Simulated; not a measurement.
The slab is C(100) 2x1 dimer surface, 2 rows of 3 dimers, 6 layers, bottom layer H-capped and fixed, every top atom capped by H; cell 10.1 x 7.5 Å; about 4 Å thick over the host's atoms, 24 atoms held. These are PBE-D3(BJ) (plane waves to 420 eV, PAW) values and carry that method's errors. k mesh 1 x 2 x 1. The slab states were run without spin polarisation. Slab thickness, cell and mesh are as stated and are not converged limits. No zero-point or entropy terms are included. Each state was relaxed from one prepared geometry.

End state of this step: the surface fragment of B2H6 exchanges a second ligand with a neighbouring C-H group. Atoms near the product:

```
atom   x (Å)   y (Å)   z (Å)
-----  -----  ------  ------
C(48)  6.089   0.621   6.355
C(49)  7.743   0.621   6.355
H(62)  8.180   0.610   7.364
H(63)  5.654   0.609   7.364
H(78)  6.977  -0.623   9.297
C(80)  6.090  -1.878   6.355
C(81)  7.743  -1.878   6.355
H(94)  8.180  -1.867   7.364
H(95)  5.654  -1.867   7.364
B(a0)  6.916   3.144   7.624
B(a1)  6.917   3.141   9.364
H(a2)  6.915   4.135   8.513
H(a3)  6.915   2.150   8.510
H(a5)  6.851  -0.608  10.039
H(a6)  7.966   3.140   9.938
H(a7)  5.867   3.139   9.939
```

What energy does it take to move H2 into the gas, one a cell, with the surface relaxed behind it, and what are its closest contacts before it leaves?

0.08 eV. Its closest contacts to the rest of the cell: H(78)...H(62) 2.59 Å, H(78)...H(94) 2.60 Å, H(78)...H(63) 2.65 Å.
